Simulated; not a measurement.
An input (Kohn–Sham DFT with the PBEsol functional, run with PAW and 420 eV plane waves, without spin-orbit coupling):

Input:
```yaml
crystal:
  lattice:
    - [0, 2.1070602875, 2.1070602875]
    - [2.1070602875, 0, 2.1070602875]
    - [2.1070602875, 2.1070602875, 0]
  atoms:
    - { symbol: O, position: [0, 0, 0] }
    - { symbol: Mg, position: [0.5, 0.5, 0.5] }
basis: { ecutwfc: 420, ecutrho_ratio: 4, xc_grid: 2, fft_grid_basis: typed }
kpoints: { mp_grid: { grid: [31, 31, 31] } }
hamiltonian:
  xc: pbesol
  dispersion: none
  pseudopotentials: { kind: paw }
total_charge: 0.018709
scf: { occupations: { method: fermi_dirac, width: 0.0259 }, convergence: { dr2_threshold: 0.0000000002 } }
relax: { f_tol: 0.005, max_steps: 30 }
output: { forces: true, stress: true }
checkpoint: { write: state.ck, write_every: 1000 }
```

Question: Which set-up lines will the program print for symmetry, k-points, plane waves at Γ and bands?

Answer: Space group Fm-3m (ITA 225) with 48 operations, k-points 816 of 29791, 339 plane waves at Γ, 12 bands.

Charged cell with a jellium background: band edges are those of the host's band count, and energies are not comparable with the neutral cell. Relaxations keep the symmetry of their start, so a distortion to a lower symmetry or another phase is not found.
